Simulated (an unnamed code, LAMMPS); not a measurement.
## Crystalline C (diamond), 1000 atoms, one frame of classical dynamics at 1500 K, cell scaled from the potential's lattice parameter to the PBE one and held

Cell 17.86 × 17.86 × 17.86 Å, C1000, 1000 atoms. Prepared with LAMMPS with Erhart-Albe potential (SiC_Erhart-Albe.tersoff): 30 ps at 1500 K at fixed volume, last frame. 

Reference forces: PBE, support functions at accuracy medium on the grid of 420 eV in the unnamed code, root mean square 1.909 eV/Å, very roughly 6 core-hours. Code of the cheap level: LAMMPS.

```
level                                                                 force error, rms (eV/Å)  slope of its forces against PBE's
--------------------------------------------------------------------  -----------------------  ---------------------------------
classical potential, Erhart-Albe potential (SiC_Erhart-Albe.tersoff)                        …                               1.47
```

Q: Some entries are withheld; supply them.

A: 
- classical potential, Erhart-Albe potential (SiC_Erhart-Albe.tersoff), force error, rms (eV/Å): 0.972
